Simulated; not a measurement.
**A slab of composition Si4F (10 atoms a cell, 13.5 Å from the lowest to the highest atom), built from the crystal Si of space group 227, at the in-plane lattice given**

Computed with PBE (plane waves to 420 eV, PAW).

Model: 10-atom slab, 6x6x1 mesh, Fermi-Dirac 0.025 eV, dipole correction, all atoms relaxed; symmetry of the start imposed; no spin, no spin-orbit, no U.

End structure:

```xyz
10
Lattice="3.8396 0.0000 0.0000 1.9198 3.3252 0.0000 0.0000 0.0000 32.5000" Properties=species:S:1:pos:R:3 pbc="T T T"
Si     1.9198     1.1084     9.5910
Si     3.8396     2.2168    10.3581
Si     3.8396     2.2168    12.7252
Si     0.0000     0.0000    13.5225
Si     0.0000     0.0000    15.8863
Si     1.9198     1.1084    16.6836
Si     1.9198     1.1084    19.0507
Si     3.8396     2.2168    19.8178
F      1.9198     1.1084     7.9706
F      3.8396     2.2168    21.4382
```

```
Property                                                                 Value
-----------------------------------------------  -----------------------------
gap of the slab on its k-mesh                                          0.83 eV
highest filled level below the top vacuum level                        6.53 eV
energy released by relaxation                                         0.009 eV
cost                                             around 4 core-minutes (rough)
```
